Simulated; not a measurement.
Terminations of the (111) surface of fcc Cu, measured from the surface 'clean 1x1'. Atoms come from or go to: Co: hcp Co, ferromagnetic, Cu: fcc Cu, Fe: bcc Fe, ferromagnetic, In: tetragonal indium, Mg: hcp Mg, Mo: bcc Mo, Ni: fcc Ni, ferromagnetic, Rh: fcc Rh, Si: silicon, Sn: beta tin. ΔE is the energy of forming the row's surface from that one (negative: more stable at these reservoirs); the vacuum level's shift is aligned on the shared bottom. No zero-point or thermal terms. These are constructed structures in small cells; real faces may alloy, dewet or reconstruct in larger ones, and not all known structures of the face are among them. Slabs of about 11 Å, Fermi-Dirac smearing of 0.1 eV. Bottom of the slabs: a bare face, its two planes held. Relaxed from the named starts with such symmetry as they have, on meshes of like density; energies extrapolated to zero smearing; spin only where a row says so; no spin-orbit coupling, no U. Brackets mark spin-polarised runs, whose order is one that fits the cell. A dash marks a value that is undefined for that row (no clear gap, or no work function of a gapped slab) or was not read reliably on its mesh.

Level of theory: PBE (plane waves to 420 eV, PAW).

| surface | atoms added per 1x1 | ΔE per 1x1 (eV) | shift of the vacuum level (eV) | work function (eV) |
|---|---|---|---|---|
| a layer of Si in place of the second plane | -1 Cu, +1 Si | 0.25 | 0.21 | 5.00 |
| a pseudomorphic layer of Mo in the other hollow | +1 Mo | 1.09 | 0.75 | 5.55 |
| a layer of Fe in place of the third plane [spin, 2.5 μB a cell] | -1 Cu, +1 Fe | (withheld) | -0.05 | 4.73 |
| a pseudomorphic layer of In in the other hollow | +1 In | 1.46 | -1.56 | 3.24 |
| a pseudomorphic layer of Si in the other hollow | +1 Si | (withheld) | -0.47 | 4.33 |
| a pseudomorphic layer of Ni in the host's stacking [spin, 0.4 μB a cell] | +1 Ni | 0.25 | 0.31 | 5.09 |
| a pseudomorphic layer of Rh in the host's stacking | +1 Rh | (withheld) | 0.66 | 5.45 |
| p(2x2), one Cu adatom | +0.25 Cu | 0.19 | -0.93 | 3.86 |
| a layer of Mg in place of the third plane | -1 Cu, +1 Mg | 0.71 | 0.06 | 4.88 |
| a pseudomorphic layer of Co in the other hollow [spin, 1.7 μB a cell] | +1 Co | 0.54 | 0.38 | 5.17 |
| a layer of Sn in place of the third plane | -1 Cu, +1 Sn | 2.93 | 0.03 | 4.84 |

Problem. Fill in the missing entries.

Solution. 
- a layer of Fe in place of the third plane [spin, 2.5 μB a cell], ΔE per 1x1 (eV): 0.29
- a pseudomorphic layer of Si in the other hollow, ΔE per 1x1 (eV): 0.07
- a pseudomorphic layer of Rh in the host's stacking, ΔE per 1x1 (eV): 0.33
